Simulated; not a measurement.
The reference is BaF2 (space group P6_3/mmc, No. 194; a = 4.358 Å, c = 5.996 Å; a cell from a computed database, its experimental status unchecked).

One thing is altered: cell and atoms relaxed at a pressure of 0.3 GPa.

Levels (PAW): PBEsol (420 eV, no spin-orbit coupling); PBEsol+SOC (420 eV, spin-orbit coupling included).

The geometry is relaxed with PBEsol.

| Quantity | Result |
|---|---|
| PBEsol gap character | indirect, Γ → K |
| PBEsol lowest conduction level above the VBM at special points | K 5.97 eV; Γ 6.32 eV; M 7.10 eV; L 7.58 eV |
| PBEsol electron mass | 0.54 mₑ along c, 0.62 mₑ across (at K) |
| PBEsol valence-band top at Γ | 0.00, -0.28, -0.28 eV |

**Question.** How does going to PBEsol+SOC change the gap character, lowest conduction level above the VBM at special points, electron mass and valence-band top at Γ?

**Answer.** The gap character remains indirect, Γ → K; the lowest conduction level above the VBM at special points goes from K 5.97 eV; Γ 6.32 eV; M 7.10 eV; L 7.58 eV to K 5.96 eV; Γ 6.31 eV; M 7.09 eV; L 7.57 eV; the electron mass remains 0.54 mₑ along c, 0.62 mₑ across (at K); the valence-band top at Γ (three highest Kramers pairs, from the VBM) goes from 0.00, -0.28, -0.28 eV to 0.00, -0.21, -0.36 eV.

Single points use the geometry relaxed with PBEsol. The spin-orbit shifts are approximate. Load acts through the strain it causes; cell and atoms are relaxed under it. Effective masses come from finite differences of ±0.01 Å⁻¹. Whether these cells are dynamically stable was not tested.
